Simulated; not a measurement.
Molecular dynamics of AlN, 850 K

System: AlN (zinc blende; a metastable form), cell Al32N32, with the crystal as the starting point [in the run: it stayed crystalline; mean temperature 877 K (target 850 K); density 3.15 g/cm³, volume +3 % from the start crystal's; mean pressure 0.6 GPa against a target of 0].

The numbers are results of PBE (plane waves, PAW), not measurements.

```json
{
 "number_of_atoms": "64",
 "time_step": "1.0 fs; target pressure 0 GPa",
 "sampled_time": "2.5 ps (NVE); in preparation the cell's shape was held",
 "plane_wave_cutoff": "420 eV",
 "k-points": "Γ only",
 "Fermi-Dirac width": "0.073 eV",
 "spin": "not polarised; no spin-orbit coupling"
}
```

| Property | Value |
|---|---|
| mean temperature | 877 ± 1 K |
| mean pressure | 0.62 ± 0.01 GPa |
| volume per atom | 10.8 Å³ |
| density | 3.15 g/cm³ |
| first peak of g(Al-Al) | 3.12 Å, height 8.1 |
| first peak of g(Al-N) | 1.90 Å, height 9.4 |
| first minimum of g(Al-N) | near 2.7 Å (within a stretch where g is nil) |
| first peak of g(N-N) | 3.12 Å, height 7.9 |
| coordination of Al (bonds up to Al-N 2.74 Å) | 4.00 (4-fold 100 %) |
| coordination of N (bonds up to Al-N 2.74 Å) | 4.00 (4-fold 100 %) |
| Al-N-Al angle | mean 109°, spread 5°, most frequent near 110° |
| N-Al-N angle | mean 109°, spread 5°, most frequent near 110° |
| state | no diffusion is seen within 2.5 ps, and the crystal keeps its order |
| mean vibrational (phonon) frequency | 15.0 THz |
| list of vibrational (phonon) peaks (above a quarter of the tallest; of peaks within two resolution widths the taller alone) | 7.2, 10.4, 13.2, 18.4, 21.5 THz (resolution 0.8 THz) |
| Kohn-Sham gap at the supercell's Γ point, along the run | mean 2.84 eV, spread 0.08, from 2.55 to 3.03 eV |

Preparation at the same level, by Langevin dynamics: warm 0.04 ps from 1700 K down to 850 K; settle 0.48 ps at 850 K, volume free; hold 0.09 ps at 850 K. The cell wasn't fully relaxed to the target pressure: the run's mean is 0.6 GPa. A crystal that survives a few picoseconds in a small periodic cell needn't be the stable phase at this temperature. Nuclei are classical, so zero-point motion is missing. On the run's last frame a denser k-mesh moved the forces by 0.021 eV/Å rms, the static pressure by 0.18 GPa and the free energy by -15 meV/atom, which is about how far such values are converged. Warnings of the run: stress scf threshold loose, symmetry auto disabled.

The run lasts picoseconds, in a cell of about a nanometre. Only the few phonon wavevectors that fit this cell are sampled, so the listed vibrational peaks are theirs and needn't be peaks of the bulk crystal's phonon density of states, and long acoustic waves are missing.
